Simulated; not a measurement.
The Bader charge of Sn in a series of structures.

Cell A: a layer of SnO (P4/nmm), 4 atoms, square cell of 3.84 Å (14.7 Å²), symmetry P4/nmm, 2.4 Å thick under 16 Å of vacuum, in-plane vectors held at the crystal's; planes from bottom to top: Sn | O2 | Sn; all atoms within 0.5 Å of the crystal's sites, so no reconstruction; spin state with PBE: run without spin, k-point mesh 8×8×1.
```xyz
4
Lattice="3.8367 0.0000 0.0000 0.0000 3.8367 0.0000 0.0000 0.0000 18.3046" Properties=species:S:1:pos:R:3 pbc="T T T"
O      0.0000     0.0000     9.1523
O      1.9184     1.9184     9.1523
Sn     0.0000     1.9184    10.3287
Sn     1.9184     0.0000     7.9759
```

Cell B: a layer of SnO (P4/nmm), 17 atoms, square cell of 7.67 Å (58.9 Å²), symmetry P4mm, 4.0 Å thick under 16 Å of vacuum, in-plane vectors held at the crystal's; planes from bottom to top: Sn4 | O8 | Sn4 | O, its two faces unlike (dipole correction applied); added, foreign or displaced atoms, above the top plane: O bound to 1 Sn at 1.86 Å; spin state with PBE: run without spin, k-point mesh 4×4×1.
```yaml
crystal:
  lattice:
    - [7.67349, 0.00000, 0.00000]
    - [0.00000, 7.67349, 0.00000]
    - [0.00000, 0.00000, 20.17589]
  atoms:
    - { symbol: O, position: [0.00000, 0.00018, 0.45247] }
    - { symbol: O, position: [0.24982, 0.25000, 0.45247] }
    - { symbol: Sn, position: [0.00000, 0.25000, 0.50017] }
    - { symbol: Sn, position: [0.25548, 0.99452, 0.39623] }
    - { symbol: O, position: [0.00000, 0.49982, 0.45247] }
    - { symbol: O, position: [0.25044, 0.75000, 0.45628] }
    - { symbol: Sn, position: [0.00000, 0.75000, 0.51631] }
    - { symbol: Sn, position: [0.25548, 0.50548, 0.39623] }
    - { symbol: O, position: [0.50000, 0.99956, 0.45628] }
    - { symbol: O, position: [0.75018, 0.25000, 0.45247] }
    - { symbol: Sn, position: [0.50000, 0.25000, 0.51631] }
    - { symbol: Sn, position: [0.74452, 0.99452, 0.39623] }
    - { symbol: O, position: [0.50000, 0.50044, 0.45628] }
    - { symbol: O, position: [0.74956, 0.75000, 0.45628] }
    - { symbol: Sn, position: [0.50000, 0.75000, 0.51624] }
    - { symbol: Sn, position: [0.74452, 0.50548, 0.39623] }
    - { symbol: O, position: [0.00000, 0.25000, 0.59254] }
```

Cell C: a sheet of composition Sn8O12 built on SnO (P4/nmm) (001), with 16 atoms on that crystal's sites, 20 atoms, square cell of 7.67 Å (58.9 Å²), symmetry P4mm, 4.1 Å thick under 16 Å of vacuum, in-plane vectors held at the crystal's; planes from bottom to top: Sn4 | O8 | Sn4 | O4, its two faces unlike (dipole correction applied); spin state with PBE: run without spin, k-point mesh 4×4×1.
```
CELL_PARAMETERS angstrom
      7.67349     0.00000     0.00000
      0.00000     7.67349     0.00000
      0.00000     0.00000    20.17589
ATOMIC_POSITIONS crystal
  O  0.00000 0.00000 0.45451
  O  0.25000 0.25000 0.45451
  Sn 0.00000 0.25000 0.51088
  Sn 0.25000 0.00000 0.39652
  O  0.00000 0.50000 0.45451
  O  0.25000 0.75000 0.45451
  Sn 0.00000 0.75000 0.51088
  Sn 0.25000 0.50000 0.39652
  O  0.50000 0.00000 0.45451
  O  0.75000 0.25000 0.45451
  Sn 0.50000 0.25000 0.51088
  Sn 0.75000 0.00000 0.39652
  O  0.50000 0.50000 0.45451
  O  0.75000 0.75000 0.45451
  Sn 0.50000 0.75000 0.51088
  Sn 0.75000 0.50000 0.39652
  O  0.00000 0.25000 0.60156
  O  0.00000 0.75000 0.60156
  O  0.50000 0.25000 0.60156
  O  0.50000 0.75000 0.60156
```

Cell D: a sheet of composition SnO2, 3 atoms, hexagonal cell of 3.22 Å (9.0 Å²), symmetry P-3m1, 2.0 Å thick under 16 Å of vacuum, in-plane vectors relaxed; planes from bottom to top: O | Sn | O; a model cell; spin state with PBE: run without spin, k-point mesh 12×12×1.
```
CELL_PARAMETERS angstrom
      3.21562     0.00000     0.00000
     -1.60781     2.78481     0.00000
      0.00000     0.00000    18.00000
ATOMIC_POSITIONS crystal
  O  0.33333 0.66667 0.44358
  Sn 0.00000 0.00000 0.50000
  O  0.66667 0.33333 0.55642
```

Plane-wave PAW calculations with the program, its default PAW set, cutoff 420 eV, 500 eV for r2SCAN. The structures are at rest with PBE+D3(BJ), within the held lattices; other levels are single points on them. HSE06 runs on coarser k-point meshes. Neutral cells; Fermi-Dirac smearing of at most 0.05 eV in the solids, energies taken to zero width. The lattices are those relaxed with PBE+D3(BJ) or held as stated, so at other levels the solids can be strained, which adds to the spread. Larger cells are relaxed from a start prepared with the learned potential CHGNet till forces fall under 0.03 eV/Å, which some starts already meet. No structure search was made; lower ones may exist. The runs are scalar-relativistic, without spin-orbit coupling. Values are for these cell sizes. A dispersion term ran beside these levels; it doesn't touch the electrons. Electrons of density maxima off the nuclei are shared among the atoms. Mean over the atoms, with the range where they differ; positive means electrons lost.

Problem. What does HSE06 give for the Bader charge of Sn of each cell (e)?

Solution. 
```tsv
system	HSE06
A	1.35
B	1.49 (1.35 to 2.30)
C	1.77 (1.36 to 2.19)
D	2.51
```

With HSE06 the value is lowest for A and highest for D.

Problem. How do the other levels compare?

Solution. 
```tsv
cell	PBE	r2SCAN
A	1.27	1.34
B	1.41 (1.28 to 2.16)	1.47 (1.34 to 2.28)
C	1.67 (1.27 to 2.06)	1.75 (1.34 to 2.16)
D	2.36	2.49
```

With PBE the value is lowest for A and highest for D. With r2SCAN the value is lowest for A and highest for D.
